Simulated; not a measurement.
# ZrN, response to strain

Consider ZrN in the rock salt structure (space group Fm-3m, No. 225; a = 4.586 Å; relaxed with 0.1 eV smearing). Axes: x, y, z lie along the cube axes.

Strains are applied to the cell and any free atomic positions relax; under biaxial strain the out-of-plane vector relaxes too; under stress the whole cell relaxes.

Method: r2SCAN (PAW, scalar-relativistic without spin-orbit coupling).

Candidates:
(a) biaxial strain +3.33 %, plane normal [001], relaxed out of plane
(b) isotropic strain +0.53 %
(c) uniaxial strain ε_zz = −0.78 %
(d) isotropic strain −5.87 %
(e) uniaxial stress, 8 GPa compression along x

Notes on the quantities. energy relative to the base: free energy F.

### Question
Order them by energy relative to the base, lowest first.

### Answer
(c) uniaxial strain ε_zz = −0.78 % (+1.3 meV/atom), (b) isotropic strain +0.53 % (+2.5 meV/atom), (e) uniaxial stress, 8 GPa compression along x (+4.2 meV/atom), (a) biaxial strain +3.33 %, plane normal [001], relaxed out of plane (+45 meV/atom), (d) isotropic strain −5.87 % (+0.372 eV/atom)

Stability under load was not tested beyond the relaxation. The final runs are not spin-polarised. An odd electron count without spin: ZrN.
